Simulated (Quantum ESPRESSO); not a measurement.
Several settings converged on SbAs (R3m, 2 atoms in the cell)

```
SbAs
1.0
    2.02662     1.17007     3.70544
   -2.02662     1.17007     3.70544
    0.00000    -2.34014     3.70544
Sb As
1 1
Direct
  0.23360   0.23360   0.23360
  0.77090   0.77090   0.77090
```

Base method: LDA (PZ), GBRV 1.5 ultrasoft (LDA) pseudopotentials (plane waves; Quantum ESPRESSO).

Base settings: ecutwfc = 40 Ry; ecutrho = 200 Ry; occupations = smearing; smearing = fd; degauss = 0.0073499 Ry; potentials = {Sb: sb_lda_v1.4.uspp.F.UPF, As: as_lda_v1.uspp.F.UPF}; K_POINTS = automatic 4 4 4 0 0 0; conv_thr = 1e-09 Ry; mixing_beta = 0.5.

The count of work is k-points × plane waves × bands × iterations; it is no time. Core times come from one kind of shared machine, to one figure; runs under 30 s give none.

**The cutoff at a fixed cell**

Moved along: ecutrho.

The second cell is the first with its lattice scaled by 0.98.

The mesh stays at the base's, so the ladder's end is converged at best in this setting alone.

Only quantities that move along the ladder and can be compared are tabulated.

| ecutwfc | free energy less the last step's (meV/atom) | energy of the compressed cell less the first (meV/atom) | pressure (GPa) | largest difference of a force vector from the last step's (eV/Å) | count of work / last |
|---|---|---|---|---|---|
| 18 Ry | 18486.53 | 224.00 | -443.73 | 0.238 | 0.11 |
| 28 Ry | 522.08 | -12.52 | -28.33 | 0.008 | 0.19 |
| 34 Ry | 30.28 | -15.48 | -5.53 | 0.003 | 0.28 |
| 60 Ry | 2.38 | -15.90 | -3.56 | 0.000 | 0.65 |
| 80 Ry | 0.00 | -15.97 | -3.56 | 0.000 | 1.0 |

Coarsest ecutwfc that holds the energy of the compressed cell less the first within 0.2 meV/atom of the last step, with all finer ones: 60 Ry; the step before is off by 0.50 meV/atom.

Coarsest ecutwfc that holds the forces within 0.005 eV/Å of the last step, with all finer ones: 34 Ry, at 0.28 of the last step's count of work; the step before is off by 0.008 eV/Å.

Coarsest ecutwfc that holds the free energy within 5 meV/atom of the last step, with all finer ones: 60 Ry; the step before is off by 30 meV/atom.

At the lowest cutoff the pressure lies 440 GPa under the last step's, the usual sign of Pulay stress in an incomplete plane-wave basis.

**The relaxed cell against the cutoff**

On SbAs (R3m, 2 atoms in the cell): atoms on their sites.

In this ladder: calculation = vc-relax; tprnfor = default; tstress = default. Moved along: ecutrho.

The mesh stays at the base's, so the ladder's end is converged at best in this setting alone.

Only quantities that move along the ladder and can be compared are tabulated.

```tsv
ecutwfc	relaxed volume (Å³/atom)	relaxation steps	core time / last (rough)
20 Ry	16.868	8	–
24 Ry	19.547	11	–
28 Ry	22.106	9	0.2
34 Ry	24.438	7	0.2
40 Ry	24.746	8	0.3
48 Ry	24.740	8	0.4
60 Ry	24.750	8	0.7
80 Ry	24.743	8	1
```

Coarsest ecutwfc that holds the relaxed volume within 0.124 Å³/atom of the last step, with all finer ones: 40 Ry, at about 0.3 of the last step's time; the step before is off by 0.30 Å³/atom.

At the lowest cutoff the cell relaxes to a volume 32 % smaller than at the highest.

On the base run: the starting cell comes from a database of computed structures (which also holds hypothetical and non-ambient phases and stackings), without a prior relaxation at this level. Its lattice was rescaled by up to half a per cent. One atom was moved a little off its site on purpose. The run gives no clean gap (levels at the Fermi energy touch, overlap or are partly filled at this smearing), which alone does not show that the compound is a metal. Without a gap this mesh is coarse (it stands for a supercell whose shortest vector is 16 Å).
